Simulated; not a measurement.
The parent structure is Al$_{2}$Cu (space group I4/mcm, No. 140; a = 6.060 Å, c = 4.875 Å). Axes: x, y, z lie along a, b, c of the conventional cell.

Structures relaxed with Kohn–Sham DFT with the PBE functional, run with PAW and 420 eV plane waves, no spin-orbit coupling.

Base:

Simulated powder pattern, Cu Kα1, λ = 1.54056 Å (kinematic, ideal powder, no thermal factors, no anomalous dispersion; the 10 strongest lines at most, above 2 %, up to 2θ = 90°):

| 2θ (°) | I/Imax (%) | hkl |
|---|---|---|
| 20.71 | 100 | (110) |
| 29.46 | 34 | (200) |
| 37.96 | 52 | (211) |
| 42.14 | 34 | (220) |
| 42.64 | 78 | (112) |
| 47.40 | 76 | (310) |
| 47.86 | 63 | (202) |
| 69.29 | 16 | (420) |
| 73.55 | 21 | (402) |
| 77.38 | 25 | (332) |

After one change:

Simulated powder pattern, Cu Kα1, λ = 1.54056 Å (kinematic, ideal powder, no thermal factors, no anomalous dispersion; the 10 strongest lines at most, above 2 %, up to 2θ = 90°):

```
2θ (°)  I/Imax (%)
------  ----------
21.11          100
38.19           25
38.87           26
42.85           80
42.98           34
47.60           40
47.86           34
48.62           30
49.12           34
78.69           25
```

Q: What was done to the base?
(A) uniaxial stress, 1 GPa tension along x
(B) uniaxial strain ε_yy = −3.63 %
(C) uniaxial strain ε_zz = +1.12 %
(D) strain tensor (xx, yy, zz, yz, xz, xy) = (−0.64, −2.70, +0.07, −1.76, +0.28, +1.36) %

A: B, uniaxial strain ε_yy = −3.63 %. Its volume per atom is 14.37 Å³ against 14.92 Å³, and its space group is Ibam (No. 72).

Stability under load was not tested beyond the relaxation. All final runs are without spin polarisation.
